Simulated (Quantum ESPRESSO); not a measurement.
Quantum ESPRESSO is run on Y3In5 (Cmcm, 16 atoms in the cell), and the run fails. The aim is a self-consistent single point with DFT, LDA (PZ), plane waves, GBRV 1.5 ultrasoft (LDA) pseudopotentials.

Cell that was meant: a = 6.3250 Å, b = 6.3250 Å, c = 10.2907 Å, α = 90.00°, β = 90.00°, γ = 78.50°.

Part of the input:

```fortran
    occupations = 'smearing'
    smearing = 'fd'
    degauss = 0.0073499
    conv_thr = 1e-10
/
&ELECTRONS
    mixing_beta = 0.5
/
ATOMIC_SPECIES
Y     88.9058  y_lda_v1.4.uspp.F.UPF
```

Log, with long lists cut:

```
     This program is part of the open-source Quantum ESPRESSO suite
     for quantum simulation of materials; please cite

 %%%%%%%%%%%%%%%%%%%%%%%%%%%%%%%%%%%%%%%%%%%%%%%%%%%%%%%%%%%%%%%%%%%%%%%%%%%%%%
     Error in routine  read_namelists (1):
      bad line in namelist &system: "    conv_thr = 1e-10" (error could be in the previous line)
 %%%%%%%%%%%%%%%%%%%%%%%%%%%%%%%%%%%%%%%%%%%%%%%%%%%%%%%%%%%%%%%%%%%%%%%%%%%%%%

     stopping ...
```

**Question.** Read the log: what does the program object to, and what is the fix?

**Answer.** The fault is a keyword in the wrong namelist. Each namelist knows its own keys alone. To fix it, move `conv_thr` from `&SYSTEM` to `&ELECTRONS`. The program stopped before any SCF iteration.

The sound input it was made from differs as follows (other fixes are possible):
```diff
     degauss = 0.0073499
-    conv_thr = 1e-10
 /
 &ELECTRONS
+    conv_thr = 1e-10
     mixing_beta = 0.5
```

With that input, the run converged in 14 iterations: free energy E − TS -25697.3522 eV; Fermi level (on the code's own zero) 11.16 eV; pressure -3.79 GPa; largest force (vector length) 0.038 eV/Å (DFT, LDA (PZ), plane waves, GBRV 1.5 ultrasoft (LDA) pseudopotentials).

On the sound input: the starting cell comes from a database of computed structures (which also holds hypothetical and non-ambient phases and stackings), without a prior relaxation at this level. Its lattice was rescaled by a random factor within 2.5 % of one. With a pressure of about -4 GPa the cell is away from its equilibrium volume at this level. Without a gap this mesh is coarse (it stands for a supercell whose shortest vector is 19 Å).
